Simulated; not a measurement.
Response to strain in BN

Start from BN in the zinc blende structure (space group F-43m, No. 216; a = 3.581 Å). Axes: x, y, z lie along the cube axes.

Strains are applied to the cell and any free atomic positions relax; under biaxial strain the out-of-plane vector relaxes too.

Calculations: plane-wave PAW DFT at the LDA level (unnamed code 420 eV), without spin-orbit coupling.

Candidates:
(a) biaxial strain −3.00 %, plane normal [001], relaxed out of plane
(b) biaxial strain −1.00 %, plane normal [001], relaxed out of plane
(c) biaxial strain +2.50 %, plane normal [001], relaxed out of plane
(d) biaxial strain −0.50 %, plane normal [001], relaxed out of plane
(e) biaxial strain −1.50 %, plane normal [001], relaxed out of plane

**Question.** Order them by out-of-plane strain, highest first.

**Answer.** (a) biaxial strain −3.00 %, plane normal [001], relaxed out of plane (+1.37 %), (e) biaxial strain −1.50 %, plane normal [001], relaxed out of plane (+0.69 %), (b) biaxial strain −1.00 %, plane normal [001], relaxed out of plane (+0.46 %), (d) biaxial strain −0.50 %, plane normal [001], relaxed out of plane (+0.23 %), (c) biaxial strain +2.50 %, plane normal [001], relaxed out of plane (-1.18 %)

No phonon test of stability was made.
